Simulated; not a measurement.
## Uncharged defects in Ge (diamond)

Each row is a formation energy against the perfect crystal and the reservoirs in brackets; V_X is an empty X site, X_Y an X atom on a Y site, X_i an atom off the sites. Values in eV.

Plane-wave PAW calculations with the program, its default PAW set, cutoff 420 eV, 500 eV for r2SCAN. The structures are at rest with PBE, within the held lattices; other levels are single points on them. Neutral cells; Fermi-Dirac smearing of at most 0.10 eV in the solids, energies taken to zero width. The lattices are those relaxed with PBE, so at other levels the solids can be strained, which adds to the spread. Larger cells are relaxed from a start prepared with the learned potential CHGNet till forces fall under 0.03 eV/Å, which some starts already meet. A dispersion term (D3(BJ), or D4 for r2SCAN) was computed beside these levels and is taken off wherever the name lacks it. The PAW files were made for PBE and serve at the other functionals too. Space groups of crystals are read within 0.01 Å. Nuclei at rest; no vibrational terms. No structure search was made; lower ones may exist. The d electrons get no Hubbard U. No correction for cell size. Mesh and cell size may move defect energies by 0.1 eV or more. For some rows a cell is symmetric and got no random move, so less symmetric positions weren't tried.

| system | PBE | r2SCAN |
|---|---|---|
| 4 F_i + V_Ge (216 sites; V_Ge amid 4 Ge; F_i amid 1 Ge; F_i amid 1 Ge; 1.4 Å apart; F2 (gas)) | -9.91 | -10.75 |
| Cu_Ge (54 sites; Cu (fcc)) | 0.97 | 1.33 |
| 6 V_Ge (216 sites; V_Ge amid 4 Ge; 2.5 Å apart) | 6.19 | 8.75 |
| 4 H_i + V_Ge (216 sites; V_Ge amid 4 Ge; H_i amid 1 Ge; H_i amid 1 Ge; 1.2 Å apart; H2 (gas)) | 1.28 | ___ |

**Question.** Fill in the missing entries.

**Answer.** 
- 4 H_i + V_Ge (216 sites; V_Ge amid 4 Ge; H_i amid 1 Ge; H_i amid 1 Ge; 1.2 Å apart; H2 (gas)), r2SCAN: 1.10
